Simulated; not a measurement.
Surface energy of the (111) surface of black phosphorus in its 1x1 cell, outermost plane spacing 0.36 Å in the ideal cut, worked from total energies, which count from the potentials' own zero.

All values below come from PBE with D3(BJ) dispersion (plane waves to 420 eV, PAW).

Set-up: 20 atoms, 11.0 Å thick at the start; mesh 7x7x1; 0.1 eV smearing; dipole correction on; all atoms relaxed, moving by up to 1.25 Å and shifting in the middle of the slab too, so no bulk-like interior is left and the result is this thin slab's, not a converged surface energy; held to the start's symmetry, so lower structures may exist; no spin, no spin-orbit, no U.

| quantity | value |
|---|---|
| slab, P20 | -15117.4026 eV |
| bulk cell, P4, on the slab's in-plane mesh | -3024.1596 eV |
| area of one face | 28.041 Å² |

### Question
What surface energy follows, as the mean over the slab's two faces?

### Answer
the slab holds N = 5 bulk cells, so E(slab) − N·E(bulk) = 3.396 eV (from unrounded energies). Divided by 2A = 56.08 Å² this is 60.5 meV/Å², and with 1 eV/Å² = 16.02 J/m², γ = 0.97 J/m².
